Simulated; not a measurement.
PbSe: response to strain

Base system: PbSe in the rock salt structure (space group Fm-3m, No. 225; a = 6.178 Å). Axes: x, y, z lie along the cube axes.

Strains are applied to the cell and any free atomic positions relax; under biaxial strain the out-of-plane vector relaxes too.

All numbers come from r2SCAN, spin-orbit coupling left out, earlier PAW set.

Computed cases, in order: biaxial strain −3.89 %, plane normal [111], relaxed out of plane; biaxial strain −0.55 %, plane normal [111], relaxed out of plane; the unstrained base; biaxial strain +0.67 %, plane normal [111], relaxed out of plane.

Problem. Between which two neighbouring cases does the band gap open or close?

Solution. Between biaxial strain −3.89 %, plane normal [111], relaxed out of plane (zero) and biaxial strain −0.55 %, plane normal [111], relaxed out of plane (0.59 eV). The whole series: biaxial strain −3.89 %, plane normal [111], relaxed out of plane: zero; biaxial strain −0.55 %, plane normal [111], relaxed out of plane: 0.59 eV; the unstrained base: 0.67 eV; biaxial strain +0.67 %, plane normal [111], relaxed out of plane: 0.60 eV.

A case with no gap was solved on a k-mesh chosen for an insulator, which is coarse for it. Spin-orbit coupling, missing from the scalar runs, can matter with Pb. Whether these cells are dynamically stable was not tested. The final runs are not spin-polarised. A zero or small gap of PbSe under biaxial strain −3.89 %, plane normal [111], relaxed out of plane can be the functional's error rather than a property of the material.
